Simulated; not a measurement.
We consider FeCl2 (P-3m1, No. 164; start mp-571096; another space group than a measured phase of this formula), described by LDA (PAW).

Settings: plane-wave cutoff 520 eV, 18×18×10 k mesh (along the axes of the cell as run), Fermi–Dirac smearing 0.05 eV, spin-polarised start, scalar-relativistic PAW data made under PBE.

Cell (relaxed with PBE-D3(BJ)):

```
CELL_PARAMETERS angstrom
      3.01728    -1.74204     0.01807
      3.01728     1.74204     0.01807
     -0.03479     0.00000     5.86626
ATOMIC_POSITIONS crystal
  Fe 0.00000 0.00000 0.50000
  Cl 0.66666 0.66666 0.73940
  Cl 0.33334 0.33334 0.26060
```

Task: Estimate the magnetic moment (largest site, within a sphere) that the calculation returns.

Result: 
magnetic moment (largest site, within a sphere): 3.43 μB

Note: the magnetic order was assumed, not searched for or taken from measurement; cell and atoms aren't relaxed at this level (pressure -4.8 GPa); functionals without U or exact exchange can leave correlated insulators metallic, so the missing gap need not be real.

Moments are spin moments.

Computing time: very roughly 5 core-minutes.

A start named mp-… is a Materials Project structure, which can be a computed phase never made.
